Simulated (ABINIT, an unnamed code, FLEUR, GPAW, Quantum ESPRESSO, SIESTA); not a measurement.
# One structure in several programs: SiC (P6_3mc, 8 atoms in the cell)

Self-consistent single point, at a second geometry (lattice scaled by 0.98). First geometry:

```yaml
crystal:
  lattice:
    - [3.02814, 0.00000, 0.00000]
    - [-1.51407, 2.62245, 0.00000]
    - [0.00000, 0.00000, 9.91336]
  atoms:
    - { symbol: Si, position: [0.00000, 0.00000, 0.00000] }
    - { symbol: Si, position: [0.00000, 0.00000, 0.50000] }
    - { symbol: Si, position: [0.66667, 0.33333, 0.75018] }
    - { symbol: Si, position: [0.33333, 0.66667, 0.25018] }
    - { symbol: C, position: [0.00000, 0.00000, 0.81216] }
    - { symbol: C, position: [0.00000, 0.00000, 0.31216] }
    - { symbol: C, position: [0.66667, 0.33333, 0.56329] }
    - { symbol: C, position: [0.33333, 0.66667, 0.06329] }
```

Shared settings, as the unnamed code writes them: kpoints.mp_grid.grid = 12 12 4; scf.occupations.method = gaussian; scf.occupations.width = 0.0147 Ry. Potentials and cutoffs stand in the table.

```json
[
 {"code": "ABINIT", "model": "PBE, norm-conserving pseudopotentials (PseudoDojo nc-sr-05 PBE standard)", "ΔF from the first geometry (meV/atom)": "88.0", "pressure (GPa)": "33.86", "largest force (eV/Å)": "0.399", "gap on the mesh (eV)": "2.218", "cutoff": "1116 eV"},
 {"code": "FLEUR", "model": "PBE, all-electron FLAPW (FLEUR), scalar-relativistic valence", "ΔF from the first geometry (meV/atom)": "89.8", "pressure (GPa)": "–", "largest force (eV/Å)": "0.399", "gap on the mesh (eV)": "2.215", "cutoff": "Kmax 4.6 1/bohr"},
 {"code": "GPAW", "model": "PBE, GPAW PAW datasets PBE (gpaw-data 1.0.1)", "ΔF from the first geometry (meV/atom)": "95.4", "pressure (GPa)": "–", "largest force (eV/Å)": "0.400", "gap on the mesh (eV)": "–", "cutoff": "950 eV"},
 {"code": "SIESTA", "model": "GGA PBE, numerical atomic orbitals DZP, PseudoDojo PBE standard norm-conserving potentials (rewritten from UPF to PSML)", "ΔF from the first geometry (meV/atom)": "96.0", "pressure (GPa)": "36.62", "largest force (eV/Å)": "0.389", "gap on the mesh (eV)": "2.209", "cutoff": "grid 350 Ry"},
 {"code": "Quantum ESPRESSO", "model": "PBE, GBRV 1.5 ultrasoft (PBE) pseudopotentials", "ΔF from the first geometry (meV/atom)": "87.5", "pressure (GPa)": "33.63", "largest force (eV/Å)": "0.400", "gap on the mesh (eV)": "2.222", "cutoff": "40 Ry"},
 {"code": "unnamed code", "model": "PBE, PAW files", "ΔF from the first geometry (meV/atom)": "88.4", "pressure (GPa)": "33.96", "largest force (eV/Å)": "0.399", "gap on the mesh (eV)": "2.210", "cutoff": "default"}
]
```

Size of the force on each atom (eV/Å): Sizes of forces hide their directions.

```json
[
 {"code": "ABINIT", "Si1": "0.126", "Si2": "0.126", "Si3": "0.029", "Si4": "0.029", "C5": "0.244", "C6": "0.244", "C7": "0.399", "C8": "0.399"},
 {"code": "FLEUR", "Si1": "0.128", "Si2": "0.128", "Si3": "0.029", "Si4": "0.029", "C5": "0.243", "C6": "0.243", "C7": "0.399", "C8": "0.399"},
 {"code": "GPAW", "Si1": "0.121", "Si2": "0.121", "Si3": "0.030", "Si4": "0.030", "C5": "0.247", "C6": "0.247", "C7": "0.400", "C8": "0.400"},
 {"code": "SIESTA", "Si1": "0.087", "Si2": "0.087", "Si3": "0.022", "Si4": "0.022", "C5": "0.279", "C6": "0.279", "C7": "0.389", "C8": "0.389"},
 {"code": "Quantum ESPRESSO", "Si1": "0.128", "Si2": "0.128", "Si3": "0.028", "Si4": "0.028", "C5": "0.243", "C6": "0.243", "C7": "0.400", "C8": "0.400"},
 {"code": "unnamed code", "Si1": "0.128", "Si2": "0.128", "Si3": "0.028", "Si4": "0.028", "C5": "0.243", "C6": "0.243", "C7": "0.399", "C8": "0.399"}
]
```

A dash marks a value that a program does not give, or that is left out as unsure.

No gap is tabulated for GPAW: it is not read from that output, or partly filled or unconverged empty levels leave it unsure.

Gaps are read on the mesh.

The spread over the programs that give each value: ΔF from the first geometry within 8.5 meV/atom; pressure within 2.99 GPa; largest force within 0.011 eV/Å; gap on the mesh within 0.013 eV.

SIESTA uses small atom-centred bases, whose incompleteness enters pressures, forces and empty levels differently from a plane-wave cutoff. FLEUR treats all electrons, but the usual bases taken here (sphere radii, linearisation, local orbitals, empty states) were not tested for convergence, so the values are no reference for the others. The unnamed code's pressure is given at a fixed set of plane waves, as the other plane-wave codes print theirs; with its correction for the finite basis it is 34.11 GPa. The pressure of GPAW is left out: its cutoff lies under the one at which its stress was checked. In the pressure, SIESTA (by 2.76) lies more than 1 GPa from the median of the plane-wave programs.

The starting cell was generated: these elements placed on a structure prototype, without a prior relaxation; it need not be a known phase or ordering of this composition. Its lattice was rescaled by a random factor within 2.5 % of one. For this run, on top of that: lattice scaled by 0.98.

Keys are those of the unnamed code.
